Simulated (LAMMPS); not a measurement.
Consider a melt of C (diamond structure), 512 atoms, cooled from 5500 K to 300 K at 5e+13 K/s, at a fixed density of 2.0 g/cm³ in molecular dynamics.

Computed with classical MD, pair style gw, file SiC.gw, run in LAMMPS.

state found: glass
density: 2.00 g/cm³ (one sample)
volume per atom: 9.97 Å³ (one sample)
internal energy per atom (potential plus kinetic, without the pV term): -5.315 eV (one sample)
pressure at the imposed density: -12.6 GPa
first peak of g(r): 1.74 Å, height 4.8
coordination number: 3.76 (counted to 2.26 Å)
most common C-C-C angle: in the 3° bin centred on 109.5° (mean of all 110°)
cost: roughly 11 core-minutes

Potential: file SiC.gw of the LAMMPS distribution.

Caution: the potential SiC.gw is made for SiC, not for the elements. Caution: at ambient pressure real C sublimes or decomposes before or as it melts, so this liquid is the model's.

| T (K) | potential energy (eV/atom) |
|---|---|
| 5413 | -4.4370 |
| 5240 | -4.4584 |
| 5067 | -4.4781 |
| 4893 | -4.4924 |
| 4720 | -4.5101 |
| 4547 | -4.5339 |
| 4373 | -4.5507 |
| 4200 | -4.5693 |
| 4027 | -4.5953 |
| 3853 | -4.6311 |
| 3680 | -4.6529 |
| 3507 | -4.6732 |
| 3333 | -4.7080 |
| 3160 | -4.7487 |
| 2987 | -4.7874 |
| 2813 | -4.8162 |
| 2640 | -4.8635 |
| 2467 | -4.9065 |
| 2293 | -4.9496 |
| 2120 | -5.0067 |
| 1947 | -5.0642 |
| 1773 | -5.1213 |
| 1600 | -5.1606 |
| 1427 | -5.1876 |
| 1253 | -5.2209 |
| 1080 | -5.2469 |
| 906.7 | -5.2745 |
| 733.3 | -5.2992 |
| 560.0 | -5.3214 |
| 386.7 | -5.3430 |
